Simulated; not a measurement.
Structure of amorphous Al28O45Sb2 (periodic cell):

```yaml
crystal:
  lattice:
    - [9.34659, -0.01419, -0.10106]
    - [-0.01419, 9.74672, -0.24281]
    - [-0.10106, -0.24281, 9.34082]
  atoms:
    - { symbol: Al, position: [0.01191, 0.22972, 0.84246] }
    - { symbol: Al, position: [0.89825, 0.53650, 0.72968] }
    - { symbol: Al, position: [0.56837, 0.98520, 0.02913] }
    - { symbol: Al, position: [0.66949, 0.48005, 0.48697] }
    - { symbol: Al, position: [0.13818, 0.71707, 0.51162] }
    - { symbol: Al, position: [0.76451, 0.20466, 0.61118] }
    - { symbol: Al, position: [0.30678, 0.95144, 0.77119] }
    - { symbol: Al, position: [0.37323, 0.47977, 0.43867] }
    - { symbol: Al, position: [0.40926, 0.65075, 0.70668] }
    - { symbol: Al, position: [0.09005, 0.02421, 0.57228] }
    - { symbol: Al, position: [0.63499, 0.72048, 0.25242] }
    - { symbol: Al, position: [0.35659, 0.22231, 0.98466] }
    - { symbol: Al, position: [0.55447, 0.27857, 0.21076] }
    - { symbol: Al, position: [0.82907, 0.77883, 0.99060] }
    - { symbol: Al, position: [0.40132, 0.21389, 0.62943] }
    - { symbol: Al, position: [0.13547, 0.55018, 0.17852] }
    - { symbol: Al, position: [0.43429, 0.52254, 0.05025] }
    - { symbol: Al, position: [0.83275, 0.75438, 0.49366] }
    - { symbol: Al, position: [0.57406, 0.42459, 0.79324] }
    - { symbol: Al, position: [0.13082, 0.73468, 0.90804] }
    - { symbol: Al, position: [0.07279, 0.03153, 0.01700] }
    - { symbol: Al, position: [0.29494, 0.07680, 0.31373] }
    - { symbol: Al, position: [0.22191, 0.44732, 0.84508] }
    - { symbol: Al, position: [0.64626, 0.87667, 0.73140] }
    - { symbol: Al, position: [0.62160, 0.02384, 0.44520] }
    - { symbol: Al, position: [0.06955, 0.86987, 0.26561] }
    - { symbol: Al, position: [0.35268, 0.78282, 0.19588] }
    - { symbol: Al, position: [0.80512, 0.48513, 0.06031] }
    - { symbol: O, position: [0.31399, 0.63695, 0.52488] }
    - { symbol: O, position: [0.53216, 0.39600, 0.37000] }
    - { symbol: O, position: [0.36757, 0.32913, 0.81130] }
    - { symbol: O, position: [0.28015, 0.88756, 0.33183] }
    - { symbol: O, position: [0.25363, 0.46365, 0.03500] }
    - { symbol: O, position: [0.95415, 0.14659, 0.67014] }
    - { symbol: O, position: [0.51280, 0.85665, 0.14106] }
    - { symbol: O, position: [0.94886, 0.67925, 0.87732] }
    - { symbol: O, position: [0.48900, 0.57792, 0.88200] }
    - { symbol: O, position: [0.23191, 0.62199, 0.79109] }
    - { symbol: O, position: [0.29700, 0.35335, 0.55095] }
    - { symbol: O, position: [0.74163, 0.16698, 0.41822] }
    - { symbol: O, position: [0.95198, 0.87818, 0.09867] }
    - { symbol: O, position: [0.68147, 0.86092, 0.37802] }
    - { symbol: O, position: [0.13834, 0.03242, 0.19154] }
    - { symbol: O, position: [0.21087, 0.71402, 0.08333] }
    - { symbol: O, position: [0.69849, 0.89431, 0.91889] }
    - { symbol: O, position: [0.45724, 0.62448, 0.21968] }
    - { symbol: O, position: [0.91170, 0.13906, 0.97325] }
    - { symbol: O, position: [0.45555, 0.83113, 0.73311] }
    - { symbol: O, position: [0.58971, 0.26281, 0.68538] }
    - { symbol: O, position: [0.17283, 0.86604, 0.62946] }
    - { symbol: O, position: [0.98191, 0.47403, 0.10754] }
    - { symbol: O, position: [0.75970, 0.45991, 0.86849] }
    - { symbol: O, position: [0.74217, 0.35781, 0.18295] }
    - { symbol: O, position: [0.26242, 0.09870, 0.67707] }
    - { symbol: O, position: [0.16806, 0.18601, 0.94594] }
    - { symbol: O, position: [0.74763, 0.74197, 0.66090] }
    - { symbol: O, position: [0.97467, 0.89547, 0.44366] }
    - { symbol: O, position: [0.14457, 0.14126, 0.43205] }
    - { symbol: O, position: [0.98122, 0.63082, 0.57645] }
    - { symbol: O, position: [0.38178, 0.18352, 0.18435] }
    - { symbol: O, position: [0.09136, 0.68880, 0.31668] }
    - { symbol: O, position: [0.16788, 0.91162, 0.89900] }
    - { symbol: O, position: [0.80671, 0.40286, 0.59314] }
    - { symbol: O, position: [0.50901, 0.35462, 0.04295] }
    - { symbol: O, position: [0.04320, 0.40261, 0.78668] }
    - { symbol: O, position: [0.44673, 0.10221, 0.45313] }
    - { symbol: O, position: [0.53509, 0.52398, 0.62267] }
    - { symbol: O, position: [0.43449, 0.05581, 0.91583] }
    - { symbol: O, position: [0.68053, 0.02102, 0.63065] }
    - { symbol: O, position: [0.73821, 0.65990, 0.09895] }
    - { symbol: O, position: [0.73194, 0.61607, 0.38632] }
    - { symbol: O, position: [0.21826, 0.44149, 0.31538] }
    - { symbol: O, position: [0.65204, 0.11249, 0.15021] }
    - { symbol: Sb, position: [0.85253, 0.18340, 0.20292] }
    - { symbol: Sb, position: [0.09779, 0.34217, 0.46135] }
```

Methods: PBE, scalar-relativistic without spin-orbit coupling; r2SCAN, scalar-relativistic without spin-orbit coupling; HSE06, scalar-relativistic without spin-orbit coupling. Neutral PBE cell, which sets geometry, pressure and energy: sampling: a 2×2×2 Γ-centred mesh; Fermi-Dirac width 0.02 eV; no spin polarisation. Exact exchange is cut at the faces of this 9 Å cell, which leaves hybrid gaps a finite-size error.

A CHGNet melt-quench gave the starting glass, which DFT then relaxed. O atoms were pushed apart under 1.9 Å during the dynamics, to hinder bonds among them. The hot cell started wider than the set density and was brought back towards it in steps. It is the lowest in DFT energy of 2 quenches. It is a model cell: composition and starting density were chosen by hand, and all elements were melted together. No dispersion term was used. Its density started from a set value of 3.36 and ended at 3.36 g/cm³. Cooling (nominally 280 K/ps over its main leg) ran many orders faster than in experiment, which tends to leave more defects and strain. A cell of this size samples the disorder only roughly. The volume was held where the preparation left it and the shape relaxed.

Task: Give the pressure and the spacing of the highest filled and lowest empty levels.

Result: 
```yaml
Pressure on a 2×2×2 Γ-centred mesh: -2.67 GPa
Largest force and stress component on that mesh (the relaxation ran on the zone centre alone): 0.08 eV/Å and 2.7 GPa
Level gap on a 2×2×2 Γ-centred mesh (PBE): 2.69 eV
Level gap at the zone centre (PBE): 2.80 eV
Level gap at the zone centre (r2SCAN): 3.19 eV
Level gap at the zone centre (HSE06): 4.04 eV
```

Task: At PBE and the zone centre, how localised are the states just below and above the Fermi level (participation number: the atoms over which a state spreads)?

Result: The highest filled state is spread over 6.7 atoms' worth, largest on O54, with weights by element (charge in smoothed Voronoi cells) O 0.95, Al 0.04, Sb 0.01. The lowest empty state is spread over 6.3 atoms' worth, largest on Sb75, with weights by element (charge in smoothed Voronoi cells) Sb 0.51, O 0.43, Al 0.06.

At PBE the levels at both edges of the gap are localised (band-tail or defect states), the filled one mostly on O and the empty one mostly on Sb and O.

Neighbours within Al-Al 2.66 Å, Al-O 2.22 Å, Al-Sb 2.86 Å, O-O 1.58 Å, O-Sb 2.46 Å, Sb-Sb 3.25 Å count as bonded. Two cations that share two anions don't count as bonded, nor two that share one unless they lie closer than Al-Al 2.59 Å, Al-Sb 2.78 Å, Sb-Sb 2.97 Å.

Added carriers, by PBE, scalar-relativistic without spin-orbit coupling on the zone centre alone. Charged cells keep the cell fixed and stand in a uniform background, with no image correction, at a width of 0.01 eV; where the count is odd the moment is locked at 1 μB, unless the neutral cell bore moments. Each starts from the undistorted neutral geometry alone. PBE's self-interaction favours spread-out carriers, so it can miss traps that a hybrid finds.

Task: What happens at PBE when the cell takes an extra electron and the atoms relax?

Result: Relaxation lowers the charged cell by 0.55 eV. The largest moves are Sb75 0.19 Å, Sb74 0.18 Å, O39 0.11 Å, O51 0.11 Å. The level that holds the added charge spreads over 6.1 atoms' worth, most on Sb75 (weight 0.32): a partly localised carrier. Bonds formed: Sb74-Sb75. Made neutral again at that geometry, the cell lies +0.56 eV from the neutral start.

Task: What happens at PBE when the cell takes a hole and the atoms relax?

Result: Relaxation lowers the charged cell by 0.11 eV. The largest moves are O43 0.16 Å, O32 0.12 Å, O58 0.06 Å, Al7 0.05 Å. The level that was emptied spreads over 13.5 atoms' worth, most on O43 (weight 0.17): a partly localised carrier. No bond crosses its cut-off with a change of over 0.15 Å (metal-metal contacts aside). Made neutral again at that geometry, the cell lies +0.16 eV from the neutral start.
